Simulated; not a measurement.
The parent structure is CdS in the zinc blende structure (space group F-43m, No. 216; a = 5.825 Å).

The change: Zn takes the place of Cd on all its sites, then cell and atoms are relaxed.

Levels (PAW, earlier PAW set): PBEsol (420 eV, scalar-relativistic without spin-orbit coupling); r2SCAN (500 eV, scalar-relativistic without spin-orbit coupling).

The geometry is relaxed with PBEsol.

| Property | Value |
|---|---|
| PBEsol lowest conduction level above the VBM at special points | Γ 2.08 eV; X 3.17 eV; L 3.23 eV; K 3.95 eV |
| PBEsol electron mass | 0.17 mₑ (at Γ) |
| PBEsol hole mass | 0.18, 0.66, 0.66 mₑ (at Γ) |

Problem. How does going to r2SCAN change the lowest conduction level above the VBM at special points, electron mass and hole mass?

Solution. The lowest conduction level above the VBM at special points becomes Γ 2.78 eV; X 3.66 eV; L 3.85 eV; K 4.47 eV (PBEsol: Γ 2.08 eV; X 3.17 eV; L 3.23 eV; K 3.95 eV); the electron mass changes from 0.17 mₑ (at Γ) to 0.20 mₑ (at Γ); the hole mass (degenerate bands, along [100]) changes from 0.18, 0.66, 0.66 mₑ (at Γ) to 0.22, 0.66, 0.66 mₑ (at Γ).

Single points use the geometry relaxed with PBEsol. The levels and masses belong to the bands next to the band gap. Masses are band curvatures over ±0.01 Å⁻¹ around the edge. No phonon test of stability was made.
